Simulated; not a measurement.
# SrTiO3: response to strain

Consider SrTiO3 in the cubic perovskite structure (space group Pm-3m, No. 221; a = 3.9365 Å). Axes: x, y, z lie along the cube axes.

Strains are applied to the cell and any free atomic positions relax; under biaxial strain the out-of-plane vector relaxes too.

Method: PBE, PAW, 420 eV (without spin-orbit coupling), earlier PAW set.

Candidates:
(a) isotropic strain −1.14 %
(b) biaxial strain +0.79 %, plane normal [001], relaxed out of plane
(c) isotropic strain +0.90 %

Notes on the quantities. energy relative to the base: free energy F.

Task: Order them by energy relative to the base, lowest first.

Result: (b) biaxial strain +0.79 %, plane normal [001], relaxed out of plane (+1.6 meV/atom), (c) isotropic strain +0.90 % (+4.6 meV/atom), (a) isotropic strain −1.14 % (+7.9 meV/atom)

Stability against distortions was not tested. All final runs are without spin polarisation. Many cubic perovskites are stable only at high temperature; tilts and polar distortions were not tested.
